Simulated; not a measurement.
**By hand: energy of configuration A over configuration B**

Consider the energy of configuration A over configuration B. The value is E(A) − E(B).

A: a supercell of 72 sites of TiO2 (rutile, P4₂/mnm) with one empty O site amid 3 Ti; Al on a Ti site (5 O at 1.78–1.90 Å); Al on a Ti site (5 O at 1.80–1.94 Å); the closest two of these centres are 2.2 Å apart, the farthest 4.2 Å; spin state with PBE: run without spin.

B: a supercell of 72 sites of TiO2 (rutile, P4₂/mnm) with one empty O site amid 3 Ti; Al on a Ti site (5 O at 1.79–1.91 Å); Al on a Ti site (6 O at 1.92–1.96 Å); the closest two of these centres are 2.3 Å apart, the farthest 6.9 Å; spin state with PBE: run without spin.

Method: PAW, neutral cells at 0 K with nuclei at rest, on structures from PBE. The program runs with its default PAW set. Other levels take these structures. The lattices are those relaxed with PBE, so at other levels the solids can be strained, which adds to the spread. Larger cells are relaxed from a start prepared with the learned potential CHGNet, on a coarser mesh till forces fall under 0.03 eV/Å, which some starts already meet. A dispersion term (D3(BJ), or D4 for r2SCAN) was computed beside these levels and is taken off wherever the name lacks it. The PAW files were made for PBE and serve at the other functionals too. Space groups of crystals are read within 0.01 Å. Cell A has symmetry Cm within 0.02 Å and got no random move, so less symmetric positions, which may lie lower, weren't tried. Cell B has symmetry Cm within 0.02 Å and got no random move, so less symmetric positions, which may lie lower, weren't tried.

Total energies of the cells in eV, at zero smearing width. They compare only within one column; the weights balance every element.

```
cell                   atoms  weight        r2SCAN     r2SCAN+D4
---------------------  -----  ------  ------------  ------------
A: TiO2:2 Al_Ti + V_O     71      +1  -83011.31823  -83016.93779
B: TiO2:2 Al_Ti + V_O     71      −1  -83011.17319  -83016.79219
```

r2SCAN: (-83011.31823) − (-83011.17319) = -0.145 eV.

r2SCAN+D4: (-83016.93779) − (-83016.79219) = -0.146 eV.
